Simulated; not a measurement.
**Evanescent states of PbI₂ (P-3m1, CdI2 type, 3 atoms a cell, 41.8 Å³ an atom) along the normal of (100)**

All values below come from PBEsol (plane waves, PAW).

No gap correction and no spin-orbit coupling.

Energies count from the valence-band top; κ is the least over a 8×6 mesh across the current.

| E (eV) | κ (1/Å) | where |
|---|---|---|
| 0.06 | 0.098 | off Γ |
| 0.17 | 0.147 | off Γ |
| 0.28 | 0.164 | off Γ |
| 0.39 | 0.174 | off Γ |
| 0.49 | ___ | off Γ |
| 0.60 | ___ | off Γ |
| 0.71 | ___ | off Γ |
| 0.82 | ___ | off Γ |
| 0.94 | ___ | off Γ |
| 1.04 | ___ | off Γ |
| 1.16 | ___ | off Γ |
| 1.26 | ___ | off Γ |
| 1.38 | ___ | off Γ |
| 1.49 | ___ | off Γ |
| 1.59 | ___ | off Γ |
| 1.71 | 0.133 | off Γ |
| 1.81 | 0.116 | off Γ |
| 1.93 | 0.093 | off Γ |
| 2.04 | 0.054 | off Γ |

Q: Some entries are withheld; supply them.

A: 
- 0.49, κ (1/Å): 0.179
- 0.60, κ (1/Å): 0.182
- 0.71, κ (1/Å): 0.184
- 0.82, κ (1/Å): 0.184
- 0.94, κ (1/Å): 0.183
- 1.04, κ (1/Å): 0.180
- 1.16, κ (1/Å): 0.177
- 1.26, κ (1/Å): 0.172
- 1.38, κ (1/Å): 0.165
- 1.49, κ (1/Å): 0.157
- 1.59, κ (1/Å): 0.146
